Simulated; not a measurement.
A dielectric-response calculation of CaC2 (R-3m, 3 atoms in the cell) with the program.

Level of theory: LDA (PW92), default PAW files made with PBE (plane waves).

```
CaC2
1.0
    1.93468     1.11699     3.93410
   -1.93468     1.11699     3.93410
    0.00000    -2.23397     3.93410
Ca C
1 2
Cartesian
  0.00000   0.00000   0.00000
  0.00000   0.00000   6.52565
  0.00000   0.00000   5.27666
```

Reference input (self-consistent single point, DFT, LDA (PW92), plane waves, default PAW files made with PBE): basis.ecutwfc = 420 eV; kpoints.mp_grid.grid = 8 8 8; hamiltonian.xc = lda; hamiltonian.pseudopotentials = {kind: paw} (the program's default PAW files); scf.occupations.method = fermi_dirac; scf.occupations.width = 0.05 eV. This run's input differs from it in these lines:

Input:
```diff
@@ -13,3 +13,3 @@
 kpoints:
-  mp_grid: { grid: [8, 8, 8] }
+  mp_grid: { grid: [5, 5, 5] }
 hamiltonian:
@@ -18,7 +18,4 @@
 scf:
-  occupations: { method: fermi_dirac, width: 0.05 }
-output:
-  forces: true
-  eigenvalues: true
-  stress: true
+  occupations: { method: fixed }
+dielectric: {}
```

Log, with long lists cut:

```
SCF iter   1: F=—  HF=-2258.148589 eV  |F-HF|=—  |Δ(HF+E_count)|=         —  Δρ=7.19e-3  dr2=2.85e-2  ethr=1.77e-3  ⟨swp⟩=4.2  Hψ=2714  notcnv=0  defer=39
all-band conjugate gradients solve this SCF's bands
preconditioner: auto → none
SCF iter   2: F=—  HF=-2258.138284 eV  |F-HF|=—  |Δ(HF+E_count)|=   1.03e-2  Δρ=2.73e-3  dr2=1.79e-3  ethr=1.58e-4  ⟨swp⟩=2.3  Hψ=1035  notcnv=0  defer=78
SCF iter   3: F=—  HF=-2258.137673 eV  |F-HF|=—  |Δ(HF+E_count)|=   6.10e-4  Δρ=1.07e-3  dr2=3.52e-4  ethr=9.93e-6  ⟨swp⟩=3.5  Hψ=957  notcnv=0  defer=78
   [... lines left out ...]
SCF iter   5: F=—  HF=-2258.137553 eV  |F-HF|=—  |Δ(HF+E_count)|=   9.15e-6  Δρ=2.89e-5  dr2=3.40e-7  ethr=1.34e-7  ⟨swp⟩=2.0  Hψ=682  notcnv=0  defer=4
SCF iter   6: F=—  HF=-2258.137558 eV  |F-HF|=—  |Δ(HF+E_count)|=   4.43e-6  Δρ=7.29e-6  dr2=3.12e-8  ethr=1.89e-9  ⟨swp⟩=2.9  Hψ=759  notcnv=0  defer=2
SCF iter   7: F=—  HF=-2258.137558 eV  |F-HF|=—  |Δ(HF+E_count)|=   8.06e-9  Δρ=2.15e-6  dr2=3.01e-9  ethr=1.73e-10  ⟨swp⟩=2.0  Hψ=660  notcnv=0  defer=2
SCF iter   8: F=-2258.137558 eV  HF=-2258.137558 eV  |F-HF|=9.09e-13  |Δ(HF+E_count)|=  7.93e-10  Δρ=1.88e-7  dr2=8.01e-12  ethr=1.00e-12  ⟨swp⟩=3.8  Hψ=2596  notcnv=0
SCF 1 converged in 8 iterations: F = -2258.137558 eV  dr2 = 8.01e-12
DFPT response loops at Γ: preconditioner auto → none (the input reference at scf.mixing.eps_inf says where Resta's filter doesn't serve); β = 0.50 …
── the response to a field inside a basis, on 6×6×6 k-points: an SCF that follows is theirs, and a resumed run solves both again ──
Crystal: 3 atoms, lattice volume = 51.010 Å³
Bands: 10, of which v1, the nominal top of the filled ones, is band 9 counted from 1 (8 counted from 0)
k-points: 28 of 216
Initial density: handed on by an earlier stage of this run
Initial wavefunctions: pseudopotential atomic-orbital guess (no wavefunctions were taken with the density)
Eigensolver: Dense (28 Hₖ)
   [... lines left out ...]
Free energy (F): -2258.137558 eV
Fermi energy:    3.883197 eV
   [... lines left out ...]
        -0.00000    0.00000   -1.23328
    site 2:
        -1.16135   -0.00000    0.00000
        -0.00000   -1.16135    0.00000
        -0.00000    0.00000   -1.23328
  Z* charge neutrality: 9.051e-4 e pre-enforcement
  solved inside a basis spanned on kpoints, on 6×6×6 k-points, its susceptibility summed on 10×10×10: ε∞ is read to err by 1.1e-2, Z* by 1.1e-2 e (field_mesh …
```

The ground state on the 5×5×5 mesh converged in 8 iterations.

Summary of the result:
| Property | Result |
|---|---|
| Free energy E − TS (on the zero of these files) | -2258.1376 eV |
| Highest filled level on the 5×5×5 mesh (on the code's own zero) | 3.88 eV |
| Gap on the 5×5×5 mesh, too coarse to catch the band edges (the 8×8×8 reference gives 2.54 eV) | 2.90 eV |
| ε∞, ions clamped, solved on 6×6×6 k-points with the susceptibility summed on 10×10×10 (xx, yy, zz) | 3.45, 3.45, 4.63 |
| Born charges from the same response calculation (mean of the diagonal, e) | Ca 2.37, C -1.19, C -1.19 |

This rhombohedral cell is not the tetragonal form that calcium carbide takes at room temperature. It comes from a database of computed structures (which also holds hypothetical and non-ambient phases and stackings), without a prior relaxation at this level. Its lattice was rescaled by up to half a per cent.
